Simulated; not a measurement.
The parent structure is HgS (space group P3_221, No. 154; a = 4.4649 Å, c = 9.7582 Å; made of chains).

Structures relaxed with PBE, without spin-orbit coupling.

Base:

Simulated powder pattern, Cu Kα1, λ = 1.54056 Å (kinematic, ideal powder, no thermal factors, no anomalous dispersion; the 10 strongest lines at most, above 2 %, up to 2θ = 90°):

```csv
2θ (°),I/Imax (%),hkl
22.98,19,(100)
24.75,100,(101)
27.40,22,(003)
29.45,74,(012)
36.05,21,(103)
41.46,24,(111)
43.84,25,(104)
47.93,19,(201)
49.48,18,(113)
50.75,18,(022)
```

After one change:

Simulated powder pattern, Cu Kα1, λ = 1.54056 Å (kinematic, ideal powder, no thermal factors, no anomalous dispersion; the 10 strongest lines at most, above 2 %, up to 2θ = 90°):

```tsv
2θ (°)	I/Imax (%)
28.74	81
29.26	25
33.46	100
47.70	35
48.38	36
56.64	15
56.94	28
59.51	18
79.60	15
80.64	16
```

Task: What was done to the base?
(A) pressure 15 GPa
(B) pressure 7 GPa
(C) pressure 3 GPa
(D) pressure 100 GPa

Result: A, pressure 15 GPa. Its volume per atom is 19.17 Å³ against 28.08 Å³, and its space group is P3_221 (No. 154).

A case with no gap was solved on a k-mesh chosen for an insulator, which is coarse for it. From pressure 100 GPa on, the axis ratios lie over 15 % from the base's, so the cell there is far from its starting form. Load acts through the strain it causes; cell and atoms are relaxed under it. Whether these cells are dynamically stable was not tested. Competing high-pressure phases were not computed. The final runs are not spin-polarised. Along this pressure series the structure jumps between pressure 15 GPa and pressure 30 GPa; cells beyond that are another form of it. No dispersion term is included, though the crystal is made of layers, chains or molecules, so its spacings can come out too wide.
